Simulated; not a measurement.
```xyz
5
Lattice="2.1294 1.2294 11.0768 -2.1294 1.2294 11.0768 0.0000 -2.4588 11.0768" Properties=species:S:1:pos:R:3 pbc="T T T"
Te     0.0000     0.0000     1.7561
Bi     0.0000     0.0000    25.6662
Te     0.0000     0.0000    16.6152
Bi     0.0000     0.0000     7.5642
Te     0.0000     0.0000    31.4743
```

No spin polarisation.

Method: PBEsol-D3(BJ), no spin-orbit coupling. k-mesh 9×9×9 (Γ-centred); smearing 0.05 eV (Fermi–Dirac).

Question: Predict the gap character, width of the top valence band and band gap.

Answer: 
- Gap character (in this cell's own zone, which can be folded): indirect, T–H₂ (25 % along) → Γ
- Width of the top valence band: 1.08 eV
- Band gap: 0.59 eV

Spin-orbit coupling, missing from the scalar runs, can matter with Bi and Te. Stability against distortions was not tested. The cell was made from Bi2Te3 in the Bi2Te3 type structure (space group R-3m, No. 166) by this change: the layers are restacked (one layer a cell, next layer shifted by a/√3 one way, start R-3m; a/√3 is a third of the long diagonal of a hexagonal layer's cell, and shifts in brackets are in units of the in-plane vectors) and relaxed.
